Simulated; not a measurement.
Start from HfO₂ in the CdI2 type structure (space group P-3m1, No. 164; a hypothetical phase, not in the database extracts checked; layered, stacked along the Cartesian z axis).

```
CELL_PARAMETERS angstrom
      3.22663     0.00000     0.00000
     -1.61331     2.79434     0.00000
      0.00000     0.00000     4.55621
ATOMIC_POSITIONS crystal
  Hf 0.00000 0.00000 0.00000
  O  0.33333 0.66667 0.21083
  O  0.66667 0.33333 0.78917
```

The values are results of r2SCAN+rVV10, without spin-orbit coupling, not measurements.

For the base:

```
Quantity               Value
-----------  ---------------
Space group  P-3m1 (No. 164)
Density           8.51 g/cm³
Band gap             4.92 eV
```

Now apply this change: the layers are restacked (one layer a cell, next layer shifted by a/√3 one way, start R-3m; a/√3 is a third of the long diagonal of a hexagonal layer's cell, and shifts in brackets are in units of the in-plane vectors) and relaxed.

Starting cell:

```
CELL_PARAMETERS angstrom
     -1.61331    -2.79434     0.00000
     -3.22663     0.00000     0.00000
     -1.61331    -0.93145    -4.55621
ATOMIC_POSITIONS crystal
  O  0.33333 0.33333 0.00000
  Hf 0.07028 0.07028 0.78917
  O  0.80722 0.80722 0.57834
```

Question: What happens to the space group?

Answer: The space group becomes Fm-3m (No. 225) (base: P-3m1 (No. 164)). The layers have joined into the cubic fluorite structure, which is no longer layered.

Question: What does the calculation give for the density after the change?

Answer: The density grows by 2.37 g/cm³, from 8.51 g/cm³ to 10.88 g/cm³.

Question: How does this affect the band gap?

Answer: The band gap shrinks by 0.64 eV, from 4.92 eV to 4.28 eV.

Question: What does the calculation give for the energy relative to the base after the change?

Answer: The energy falls by 0.251 eV/atom.

With Hf present, leaving out spin-orbit coupling can change the band edges. No phonon test of stability was made.
